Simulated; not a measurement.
Consider CdS in the zinc blende structure (space group F-43m, No. 216; a = 5.927 Å). Axes: x, y, z lie along the cube axes.

Computed with PBE (plane waves to 420 eV, PAW, no spin-orbit coupling), earlier PAW set.

A first run, uniaxial strain ε_yy = +0.73 %, gives secant values C11 ≈ 66 GPa and C12 ≈ 46 GPa from its stress. A second run applies biaxial strain −2.90 %, plane normal [001], relaxed out of plane.

Q: What does linear elasticity predict for −ε⊥/ε∥ in the second run, and what does the run give?

A: Linear elasticity: 2 C12/C11 = 1.39. The run gives 1.37; any difference comes from nonlinear terms at these strains and numerical noise.

Whether these cells are dynamically stable was not tested.

The program is an electronic-structure code.
